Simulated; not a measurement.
The starting structures come from a database of crystals and need not be the phases stable at ambient conditions.

**Evanescent states of BaCdSbF (P4/nmm, not sure to be the ambient phase, 8 atoms a cell, 26.3 Å³ an atom) along the normal of (100)**

Calculation: r2SCAN (plane waves, PAW).

No gap correction and no spin-orbit coupling; mid-gap values are interpolated between computed energies.

Energies count from the valence-band top; κ is the least over a 8×4 mesh across the current.

| E (eV) | κ (1/Å) | where |
|---|---|---|
| 0.03 | 0.029 | Γ |
| 0.07 | 0.050 | Γ |
| 0.12 | 0.063 | Γ |
| 0.17 | 0.073 | Γ |
| 0.23 | 0.082 | Γ |
| 0.28 | 0.089 | Γ |
| 0.33 | 0.082 | Γ |
| 0.38 | 0.074 | Γ |
| 0.42 | 0.064 | Γ |
| 0.47 | 0.051 | Γ |
| 0.53 | 0.031 | Γ |

Q: How thick must the barrier be to attenuate the transmission by 10^6 when the electrodes' Fermi level lies at 0.53 eV, and what attenuation does that film give at 0.23 eV?

A: d = 6 ln 10 / (2 × 0.031) = 222.8 Å. At 0.23 eV it gives 6 × 0.082/0.031 = 15.9 decades.
